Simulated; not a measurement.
A geometry from early in the relaxation of a constructed model of the (000-1) surface of 4H silicon carbide, C-terminated, (√3x√3)R30° Au adatom at T4 (bottom of the slab: 3 H on 3 bottom sites).

```
CELL_PARAMETERS angstrom
      4.64113     2.67956     0.00000
     -4.64113     2.67956     0.00000
      0.00000     0.00000    28.00000
ATOMIC_POSITIONS crystal
  Si 0.00000 0.33333 0.34487
  Si 0.33333 0.00000 0.34487
  Si 0.66667 0.66667 0.34487
  C  0.00000 0.00000 0.36751
  C  0.33333 0.66667 0.36751
  C  0.66667 0.33333 0.36751
  Si 0.00000 0.00000 0.43547
  Si 0.33333 0.66667 0.43530
  Si 0.66667 0.33333 0.43530
  C  0.00000 0.66592 0.45799
  C  0.33408 0.33408 0.45799
  C  0.66592 0.00000 0.45799
  Si 0.00000 0.66380 0.52615
  Si 0.33621 0.33621 0.52615
  Si 0.66380 0.00000 0.52615
  C  0.00000 0.00000 0.54627
  C  0.33333 0.66667 0.55023
  C  0.66667 0.33333 0.55023
  Si 0.00000 0.00000 0.61356
  Si 0.33333 0.66667 0.61906
  Si 0.66667 0.33333 0.61906
  C  0.00000 0.32548 0.63693
  C  0.32548 0.00000 0.63693
  C  0.67452 0.67452 0.63693
  H  0.00000 0.33325 0.29155
  H  0.33325 0.00000 0.29155
  H  0.66675 0.66675 0.29155
  Au 0.00000 0.00000 0.70103
```

Set-up: 28 atoms, 11.6 Å thick at the start with caps and adatoms (thin: gaps and levels are the slab's own); mesh 6x6x1; 0.025 eV smearing; dipole correction on; one frame; held to the start's symmetry, so lower structures may exist; no spin (no spin-polarised run to compare, though such a face may carry moments), no spin-orbit, no U.

Question: Which of the free atoms feel forces over three tenths of the largest with PBE, and what are they? Held atoms (counted from 1): 1, 2, 3, 4, 5, 6.

Answer: 

```json
[
 {"atom": "Si20", "Fx (eV/Å)": "0.00", "Fy": "0.00", "Fz": "1.23"},
 {"atom": "Si21", "Fx (eV/Å)": "0.00", "Fy": "0.00", "Fz": "1.23"},
 {"atom": "Si19", "Fx (eV/Å)": "0.00", "Fy": "0.00", "Fz": "-0.57"},
 {"atom": "C17", "Fx (eV/Å)": "0.00", "Fy": "0.00", "Fz": "-0.42"},
 {"atom": "C18", "Fx (eV/Å)": "0.00", "Fy": "0.00", "Fz": "-0.42"},
 {"atom": "C22", "Fx (eV/Å)": "0.10", "Fy": "-0.06", "Fz": "-0.36"},
 {"atom": "C23", "Fx (eV/Å)": "-0.10", "Fy": "-0.06", "Fz": "-0.36"},
 {"atom": "C24", "Fx (eV/Å)": "0.00", "Fy": "0.11", "Fz": "-0.36"}
]
```
